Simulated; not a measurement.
For Ba2TiO4 (P4/mmm, No. 123; start mp-36194; another space group than a measured phase of this formula), LDA (PAW) gives:

| Quantity | Value |
|---|---|
| lattice constant a | 3.879 Å |
| c axis length | 10.457 Å |
| cohesive energy | 6.97 eV/atom |
| band gap | 1.97 eV |

What does r²SCAN (plane waves, PAW) give for the same quantities?


- lattice constant a: 3.945 Å (grows by 1.7 %)
- lattice parameter c: 11.408 Å (goes up by 9.1 %)
- cohesive energy: 6.03 eV/atom (drops by 0.94 eV/atom)
- band gap: 2.41 eV (grows by 0.44 eV)

Changes are worked out from the printed values.

Unless a cell is named, each level is at its own relaxed cell (LDA 22.48, r²SCAN 25.36 Å³/atom).

Spin–orbit coupling is included only where a level's name says +SOC; with heavier elements it mostly lowers gaps and can invert bands. Density-functional gaps are differences of (generalised) Kohn–Sham levels.

Caveats: the cell is a stack of Ba2TiO4 sheets with wide gaps between them, so it is very soft along c, and the relaxation fixes c only loosely (LDA, r²SCAN); no dispersion correction was added; the relaxation could not lower the start's symmetry, so the cell can be a saddle point above a distorted one (LDA, r²SCAN). The program's density-functional and Hartree–Fock values are scalar-relativistic unless marked +SOC, with PAW data made under PBE.

A start named mp-… is a Materials Project structure, which can be a computed phase never made.
